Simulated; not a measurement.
# Step by step: formation energy of CoTe (Pmma) from the elements

We look at the formation energy of CoTe (Pmma) from the elements. Reaction: Te (P3₁21) + Co (hcp) → CoTe (Pmma). A negative value means that the right-hand side lies lower. The value is per atom of the solid.

CoTe (Pmma), 4 atoms in the cell; this is a structure built by hand that this text hasn't matched to a measured one; metallic (partly filled levels) with PBE; spin state with PBE: parallel moments, net moment 1.0 μB a cell. Conventional cell: a = 3.9308 Å, b = 3.1534 Å, c = 6.0737 Å, α = β = γ = 90.00°.

Co (hcp, P6₃/mmc), 2 atoms in the cell; spin state with PBE: parallel moments, net moment 3.2 μB a cell.

Method: PAW, neutral cells at 0 K with nuclei at rest, on structures from PBE+D3(BJ). The program runs with its default PAW set. The runs are scalar-relativistic, without spin-orbit coupling. The d electrons get no Hubbard U. No search over spin orders was made beyond those shown. Where moments are parallel, another order may lie lower.

Total energies of the cells in eV, at zero smearing width. They compare only within one column; the weights balance every element.

```csv
cell,atoms,weight,PBE+D3(BJ)
CoTe (Pmma),4,+3/2,-24213.05658
Te (P3₁21),3,−1,-20941.18671
Co (hcp),2,−3/2,-10253.14925
```

PBE+D3(BJ): 3/2 × (-24213.05658) − (-20941.18671) − 3/2 × (-10253.14925) = 1.326 eV; dividing by 6 atoms gives 0.22 eV/atom.

What follows from the PBE+D3(BJ) value: A formula unit of CoTe has 2 atoms, so it forms with 0.2210 × 2 = 0.442 eV, or 42.6 kJ/mol at 96.485 kJ/mol per eV.
